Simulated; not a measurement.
A run: Cs2GeF6 with a change (pressure 3 GPa); the program, PBEsol, PAW, cutoff 420 eV, spin-orbit coupling left out, earlier PAW set.

Input:

Input:
```yaml
crystal:
  lattice:
    - [0, 4.3715033483, 4.3715033483]
    - [4.3715033483, 0, 4.3715033483]
    - [4.3715033483, 4.3715033483, 0]
  atoms:
    - { symbol: Cs, position: [0.75, 0.75, 0.75] }
    - { symbol: Cs, position: [0.25, 0.25, 0.25] }
    - { symbol: Ge, position: [0, 0, 0] }
    - { symbol: F, position: [0.7922566931, 0.7922566931, 0.2077433069] }
    - { symbol: F, position: [0.2077433069, 0.2077433069, 0.7922566931] }
    - { symbol: F, position: [0.2077433069, 0.7922566931, 0.7922566931] }
    - { symbol: F, position: [0.7922566931, 0.2077433069, 0.2077433069] }
    - { symbol: F, position: [0.7922566931, 0.2077433069, 0.7922566931] }
    - { symbol: F, position: [0.2077433069, 0.7922566931, 0.2077433069] }
basis: { ecutwfc: 420, ecutrho_ratio: 4, xc_grid: 2, fft_grid_basis: typed }
kpoints: { mp_grid: { grid: [7, 7, 7] } }
hamiltonian:
  xc: pbesol
  dispersion: none
  pseudopotentials: { paw: { folder: ./paw }, kind: paw }
scf: { occupations: { method: fermi_dirac, width: 0.05 } }
relax: { f_tol: 0.01, max_steps: 60, cell: { stress_tol: 0.02, p_target: 3.0 } }
output: { forces: true, stress: true }
checkpoint: { write: state.ck, write_every: 1000 }
```

Output (explanatory and most iteration lines left out):

```
Relaxation: its limit of steps is 60 (relax.max_steps)
Pseudopotential: Cs, paw, valence charge 9
Pseudopotential: Ge, paw, valence charge 14
Pseudopotential: F, paw, valence charge 7
Crystal: 9 atoms, lattice volume = 167.079 Å³
Basis set: ecut = 420 eV, 3287 PW (Γ), exchange–correlation on 90×90×90 points (8 copies of the dense FFT grid, shifted against one another)
Bands: 46, of which v1, the nominal top of the filled ones, is band 37 counted from 1 (36 counted from 0)
Symmetry: 48 space group operations
Space group: Fm-3m (ITA 225), of the structure as read, at distance tolerance 5.5e-5 Å
k-points: 20 of 343
Functional: x = pbesol(κ = 0.804, μ = 0.12345679012345678), c = pbesol(β = 0.046)
SCF iter   1: F=—  HF=-20242.958648 eV  |F-HF|=—  |Δ(HF+E_count)|=         —  Δρ=1.17e-1  dr2=1.79e1  ethr=3.10e-3  ⟨swp⟩=8.1  Hψ=4417  notcnv=0  defer=2
SCF iter   2: F=—  HF=-20237.513748 eV  |F-HF|=—  |Δ(HF+E_count)|=    5.44e0  Δρ=4.20e-2  dr2=2.38e0  ethr=3.10e-3  ⟨swp⟩=4.4  Hψ=2250  notcnv=0  defer=66
SCF 1 converged in 9 iterations: F = -20236.447936 eV  dr2 = 8.42e-8
relax step   1: F+E_penalty+E_count = -20236.44793612 eV  Δ(F+E_penalty+E_count) = +0.000e0 eV  max|allowed force component| = 5.101e-4 eV/Å  Δτ_max = 0.0000 Å  P = +1.492 GPa  Ω = 167.079 Å³  (9 SCF iters, dr2 threshold 1.00e-7 eV, accepted)
[... steps on the carried basis left out ...]
relax step   9: F+E_penalty+E_count = -20236.33000870 eV  Δ(F+E_penalty+E_count) = +1.685e-3 eV  max|allowed force component| = 2.060e-4 eV/Å  Δτ_max = 0.0000 Å  P = +2.992 GPa  Ω = 158.527 Å³  stress off target by 8.47e-3 GPa  SCF on the basis re-selected at this cell (its energy is not comparable with the rows above)  (6 SCF iters)
SCF converged after 6 iterations
Free energy (F): -20236.330009 eV
Internal energy: -20236.330009 eV  (E = F + TS)
E sigma→0 (E₀):  -20236.330009 eV
Fermi energy:    5.169098 eV
--- Forces (eV/Å), atoms counted from 1 ---
  atom   1  Cs    -0.00000000    -0.00000000    -0.00000000
  atom   2  Cs     0.00000000     0.00000000     0.00000000
  atom   3  Ge    -0.00000000    -0.00000000    -0.00000000
  atom   4  F     -0.00000000     0.00000000    -0.00020603
  atom   5  F      0.00000000    -0.00000000     0.00020603
  atom   6  F     -0.00020603     0.00000000     0.00000000
  atom   7  F      0.00020603    -0.00000000    -0.00000000
  atom   8  F      0.00000000    -0.00020603     0.00000000
  atom   9  F     -0.00000000     0.00020603    -0.00000000
--- Stress (GPa, compression-positive) ---
        2.991531       0.000000       0.000000
        0.000000       2.991531       0.000000
        0.000000       0.000000       2.991531
  P = ⅓ Tr σ = 2.9915 GPa (29.915 kbar)
--- Relaxed structure (7 steps of the walk, 6 accepted, 2 SCFs on fresh bases) ---
  cell:  # Å, volume = 158.5268 Å³
    - [6.030850343830593e-34, 4.295603682978615, 4.295603682978615]
    - [4.295603682978615, 6.990213655858062e-34, 4.295603682978615]
    - [4.295603682978615, 4.295603682978615, 1.2340354142169088e-35]
  atoms:
    - { symbol: Cs, position: [0.7500000000000001, 0.7499999999999999, 0.75] }
    - { symbol: Cs, position: [0.25, 0.25, 0.25] }
    - { symbol: Ge, position: [-1.5070408299617577e-22, -6.458746414116864e-23, 6.458746414105081e-23] }
    - { symbol: F, position: [0.7888349363128591, 0.7888349363128591, 0.21116506368714094] }
    - { symbol: F, position: [0.21116506368714083, 0.21116506368714083, 0.7888349363128592] }
    - { symbol: F, position: [0.21116506368714094, 0.7888349363128591, 0.7888349363128591] }
    - { symbol: F, position: [0.7888349363128592, 0.21116506368714083, 0.21116506368714083] }
    - { symbol: F, position: [0.7888349363128592, 0.21116506368714083, 0.7888349363128593] }
    - { symbol: F, position: [0.21116506368714083, 0.7888349363128592, 0.21116506368714083] }
```

Load acts through the strain it causes; cell and atoms are relaxed under it. Whether these cells are dynamically stable was not tested. The cell was made from Cs2GeF6 (space group Fm-3m, No. 225) by this change: pressure 3 GPa.
